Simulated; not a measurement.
Related cells compared by their net magnetic moment of the cell.

Cell A: NiO (distorted rock salt, R-3m), 64 atoms in the cell, the relaxed perfect crystal repeated, atoms not moved again; spin state with PBE: moments up on 16 and down on 16 atoms, net moment 0.0 μB a cell, k-point mesh 3×3×3 on the run's own vectors.

Cell B: Fe2O3 (corundum, R-3c), 40 atoms in the cell, the relaxed perfect crystal repeated, atoms not moved again; spin state with PBE: moments up on 8 and down on 8 atoms, net moment 0.0 μB a cell, k-point mesh 3×3×5 on the run's own vectors.

Cell C: a periodic cell of Fe2O3 (corundum, R-3c) with one Fe vacancy, composition Fe47O72, 86.9 Å² in cross-section and 13.8 Å long, its lattice vectors held at the host's; spin state with PBE: moments up on 23 and down on 24 atoms, net moment of magnitude 2.0 μB a cell, k-point mesh 3×3×2.
```
CELL_PARAMETERS angstrom
     10.01436     0.00000     0.00000
     -5.00718     8.67269     0.00000
      0.00000     0.00000    13.83062
ATOMIC_POSITIONS crystal
  Fe 0.99508 0.99610 0.35593
  Fe 0.16676 0.33113 0.31080
  Fe 0.32722 0.16556 0.48198
  Fe 0.33366 0.16708 0.18966
  Fe 0.34551 0.18764 0.68862
  Fe 0.00281 0.99756 0.64504
  Fe 0.16387 0.33041 0.81246
  Fe 0.16597 0.33445 0.52296
  Fe 0.16779 0.33453 0.02295
  Fe 0.33298 0.16765 0.97656
  Fe 0.00014 0.99954 0.14317
  Fe 0.00016 0.99787 0.85521
  O  0.34565 0.34512 0.25183
  O  0.32146 0.49064 0.41962
  O  0.15375 0.99862 0.24937
  O  0.01423 0.33285 0.41816
  O  0.99870 0.15382 0.25031
  O  0.16492 0.17320 0.41404
  O  0.17190 0.00434 0.57862
  O  0.15802 0.15689 0.74854
  O  0.48780 0.16918 0.58409
  O  0.34661 0.00193 0.74665
  O  0.31980 0.29573 0.57391
  O  0.99903 0.34486 0.75046
  O  0.01220 0.17802 0.91635
  O  0.48794 0.32158 0.08505
  O  0.32203 0.33448 0.91715
  O  0.17868 0.16699 0.08366
  O  0.16442 0.48822 0.91904
  O  0.33271 0.01139 0.08320
  Fe 0.00390 0.49897 0.35593
  Fe 0.16667 0.83333 0.30782
  Fe 0.33834 0.67278 0.48198
  Fe 0.33342 0.66634 0.18966
  Fe 0.34213 0.65449 0.68862
  Fe 0.00244 0.50524 0.64504
  Fe 0.16667 0.83333 0.80487
  Fe 0.16667 0.83333 0.51897
  Fe 0.16667 0.83333 0.02063
  Fe 0.33467 0.66702 0.97656
  Fe 0.00046 0.50060 0.14317
  Fe 0.00213 0.50228 0.85521
  O  0.34487 0.84625 0.24937
  O  0.31931 0.99683 0.41720
  O  0.15491 0.49923 0.25102
  O  0.00317 0.82248 0.41720
  O  0.00138 0.65513 0.24937
  O  0.17752 0.68069 0.41720
  O  0.18138 0.51220 0.58409
  O  0.15532 0.65339 0.74665
  O  0.47594 0.68020 0.57391
  O  0.33851 0.49834 0.75784
  O  0.33244 0.82810 0.57862
  O  0.99807 0.84468 0.74665
  O  0.01157 0.67919 0.91532
  O  0.48831 0.82132 0.08366
  O  0.32081 0.83238 0.91532
  O  0.17868 0.66729 0.08320
  O  0.16762 0.98843 0.91532
  O  0.33363 0.51206 0.08505
  Fe 0.50103 0.00492 0.35593
  Fe 0.66887 0.33563 0.31080
  Fe 0.83333 0.16667 0.48040
  Fe 0.83333 0.16667 0.18855
  Fe 0.83333 0.16667 0.68998
  Fe 0.49476 0.99719 0.64504
  Fe 0.66959 0.33347 0.81246
  Fe 0.66555 0.33152 0.52296
  Fe 0.66547 0.33326 0.02295
  Fe 0.83333 0.16667 0.97636
  Fe 0.49940 0.99986 0.14317
  Fe 0.49772 0.99984 0.85521
  O  0.84618 0.34488 0.25031
  O  0.82680 0.49172 0.41404
  O  0.65512 0.00130 0.25031
  O  0.50936 0.33082 0.41962
  O  0.50077 0.15568 0.25102
  O  0.66715 0.18138 0.41816
  O  0.67686 0.01209 0.58360
  O  0.65514 0.15417 0.75046
  O  0.98791 0.16477 0.58360
  O  0.84583 0.00097 0.75046
  O  0.83523 0.32314 0.58360
  O  0.50166 0.34017 0.75784
  O  0.51178 0.17619 0.91904
  O  0.98814 0.32131 0.08376
  O  0.82198 0.33417 0.91635
  O  0.67869 0.16683 0.08376
  O  0.66552 0.48755 0.91715
  O  0.83317 0.01186 0.08376
  Fe 0.50000 0.50000 0.36196
  Fe 0.66437 0.83324 0.31080
  Fe 0.83444 0.66166 0.48198
  Fe 0.83292 0.66658 0.18966
  Fe 0.81236 0.65787 0.68862
  Fe 0.66653 0.83613 0.81246
  Fe 0.66848 0.83403 0.52296
  Fe 0.66674 0.83221 0.02295
  Fe 0.83235 0.66533 0.97656
  Fe 0.50000 0.50000 0.14603
  Fe 0.50000 0.50000 0.84691
  O  0.84432 0.84509 0.25102
  O  0.81862 0.98577 0.41816
  O  0.65488 0.50053 0.25183
  O  0.50828 0.83508 0.41404
  O  0.49947 0.65435 0.25183
  O  0.66918 0.67854 0.41962
  O  0.70427 0.52406 0.57391
  O  0.65983 0.66149 0.75784
  O  0.99566 0.66756 0.57862
  O  0.84311 0.50113 0.74854
  O  0.83082 0.81862 0.58409
  O  0.49887 0.84198 0.74854
  O  0.51245 0.67797 0.91715
  O  0.98861 0.82132 0.08320
  O  0.82381 0.83558 0.91904
  O  0.67842 0.66637 0.08505
  O  0.66583 0.98780 0.91635
  O  0.83301 0.51169 0.08366
```

All numbers come from an electronic-structure code, plane waves with PAW, the program's default PAW set, cutoff 420 eV, 500 eV for r2SCAN. The structures are at rest with PBE, within the held lattices; other levels are single points on them. Neutral cells; Fermi-Dirac smearing of at most 0.05 eV in the solids, energies taken to zero width. The lattices are those relaxed with PBE, so at other levels the solids can be strained, which adds to the spread. Larger cells are relaxed from a start prepared with the learned potential CHGNet, on a coarser mesh till forces fall under 0.03 eV/Å, which some starts already meet. The structures are the rest points that the relaxations reached, not proven lowest. The d electrons get no Hubbard U. Spin states are those reached from the starting moments, not proven ground states. No correction for cell size. A dispersion term ran beside these levels; it doesn't touch the electrons. Collinear spins.

Values (μB):

| system | PBE | r2SCAN |
|---|---|---|
| A | 0.00 | 0.00 |
| B | 0.00 | 0.00 |
| C | 2.00 | 2.00 |

With PBE the value is lowest for A and B and highest for C. With r2SCAN the value is lowest for A and B and highest for C.
